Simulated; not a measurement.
diamond-type Si, (001) cell, on its own PBE lattice.

```xyz
4
Lattice="3.8690 0.0000 0.0000 0.0000 3.8690 0.0000 0.0000 0.0000 5.4673" Properties=species:S:1:pos:R:3 pbc="T T T"
Si     0.0000     0.0000     0.0000
Si     1.9345     0.0000     1.3668
Si     1.9345     1.9345     2.7337
Si     0.0000     1.9345     4.1005
```

Methods: PBE (plane waves to 420 eV, PAW); r2SCAN (plane waves to 500 eV, PAW); HSE06 (plane waves to 420 eV, PAW); HSE06 with spin-orbit coupling (plane waves to 420 eV, PAW). Geometries and values that name no level are of the first. Values not marked SOC have no spin–orbit coupling; PBE gaps are too small against experiment. Its k-point mesh 8×8×6, Fermi–Dirac width 0.01 eV. HSE06 ran on meshes of its own (5×5×4, 4×4×3); its edges and gaps are taken over the mesh and over extra points off it, mostly where PBE has its edges.

All levels ran on one geometry.

```
level       mesh  gap (eV)  valence edge over the mean potential (eV)  conduction edge (eV)
---------  -----  --------  -----------------------------------------  --------------------
PBE        8×8×6      0.60                                       4.67                  5.27
r2SCAN     8×8×6      0.79                                       4.60                  5.38
HSE06      5×5×4      1.16                                       4.33                  5.49
HSE06+SOC  4×4×3      1.16                                       4.35                  5.51
```
